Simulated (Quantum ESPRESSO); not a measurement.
## Several settings converged on a (001) slab of SnS2 (cut from a parent of space group no. 164; 3 atoms in the cell)

```xyz
3
Lattice="3.6317 0.0000 0.0000 -1.8159 3.1452 0.0000 0.0000 0.0000 16.9352" Properties=species:S:1:pos:R:3 pbc="T T T"
Sn     0.0000     0.0000     8.4676
S      0.0000     2.0968     9.9352
S      1.8159     1.0484     7.0000
```

Base method: PBE, GBRV 1.5 ultrasoft (PBE) pseudopotentials (plane waves; Quantum ESPRESSO).

Base settings: ecutwfc = 40 Ry; ecutrho = 200 Ry; occupations = smearing; smearing = fermi-dirac; degauss = 0.0036749 Ry; mixing_mode = local-TF; potentials = {Sn: sn_pbe_v1.4.uspp.F.UPF, S: s_pbe_v1.4.uspp.F.UPF}; K_POINTS = automatic 4 4 1 0 0 0; conv_thr = 1e-11 Ry; mixing_beta = 0.5.

The count of work is k-points × plane waves × bands × iterations; it is no time. 

**The vacuum**

The slab is a single S–Sn–S layer. At the shortest vacuums its periodic images interact much as layers do in the bulk crystal, but the mesh has only one k-point across them. Those rows therefore mix the layers' interaction with a sampling error, and are no measure of interlayer binding or of the bulk gap.

The mesh stays at the base's, so the ladder's end is converged at best in this setting alone.

Only quantities that move along the ladder and can be compared are tabulated.

| vacuum between outermost atoms (Å) | free energy less the last step's (meV/atom) | largest difference of a force vector from the last step's (eV/Å) | gap on the mesh (eV) | count of work / last |
|---|---|---|---|---|
| 3.0 | -23.66 | 0.065 | 1.767 | 0.12 |
| 4.0 | 0.54 | 0.012 | 1.727 | 0.16 |
| 5.0 | 3.77 | 0.004 | 1.702 | 0.18 |
| 6.0 | 2.00 | 0.002 | 1.696 | 0.23 |
| 7.0 | 0.71 | 0.000 | 1.695 | 0.26 |
| 8.0 | 0.23 | 0.000 | 1.695 | 0.26 |
| 10.0 | 0.03 | 0.003 | 1.695 | 0.31 |
| 12.0 | -0.06 | 0.001 | 1.695 | 0.38 |
| 14.0 | 0.01 | 0.002 | 1.695 | 0.49 |
| 17.0 | -0.01 | 0.002 | 1.695 | 0.54 |
| 20.0 | -0.01 | 0.000 | 1.695 | 0.62 |
| 25.0 | -0.05 | 0.001 | 1.695 | 0.76 |
| 30.0 | 0.00 | 0.000 | 1.695 | 1.0 |

Smallest vacuum between outermost atoms (Å) that holds the gap on the mesh within 0.01 eV of the last step, with all finer ones: 5.0, at 0.18 of the last step's count of work; the step before is off by 0.032 eV.

Smallest vacuum between outermost atoms (Å) that holds the forces within 0.02 eV/Å of the last step, with all finer ones: 4.0, at 0.16 of the last step's count of work; the step before is off by 0.065 eV/Å.

Smallest vacuum between outermost atoms (Å) that holds the free energy within 5 meV/atom of the last step, with all finer ones: 4.0, at 0.16 of the last step's count of work; the step before is off by 24 meV/atom.

**The plane-wave cutoff**

Moved along: ecutrho.

The mesh stays at the base's, so the ladder's end is converged at best in this setting alone.

Only quantities that move along the ladder and can be compared are tabulated.

| ecutwfc | free energy less the last step's (meV/atom) | largest difference of a force vector from the last step's (eV/Å) | count of work / last |
|---|---|---|---|
| 20 Ry | 964.32 | 0.049 | 0.13 |
| 24 Ry | 610.91 | 0.005 | 0.17 |
| 28 Ry | 278.00 | 0.001 | 0.21 |
| 34 Ry | 74.07 | 0.000 | 0.28 |
| 40 Ry | 56.40 | 0.000 | 0.38 |
| 48 Ry | 35.73 | 0.002 | 0.44 |
| 60 Ry | 7.19 | 0.000 | 0.73 |
| 80 Ry | 0.00 | 0.000 | 1.0 |

Coarsest ecutwfc that holds the forces within 0.01 eV/Å of the last step, with all finer ones: 24 Ry, at 0.17 of the last step's count of work; the step before is off by 0.049 eV/Å.

Coarsest ecutwfc that holds the free energy within 5 meV/atom: not settled: the last two steps still differ by 7.2 meV/atom, over half the tolerance, so the ladder does not show it.

On the base run: the starting cell has typed, rounded lattice constants, without a prior relaxation at this level. The slab is cut from that crystal, and its faces are unrelaxed. Its lattice was rescaled by up to half a per cent. Spin polarisation is off, which suits this closed-shell layer: the cut runs between layers and breaks no covalent bonds. Another mesh or the band path of this cell gives a smaller gap, so this value is not converged in the mesh.
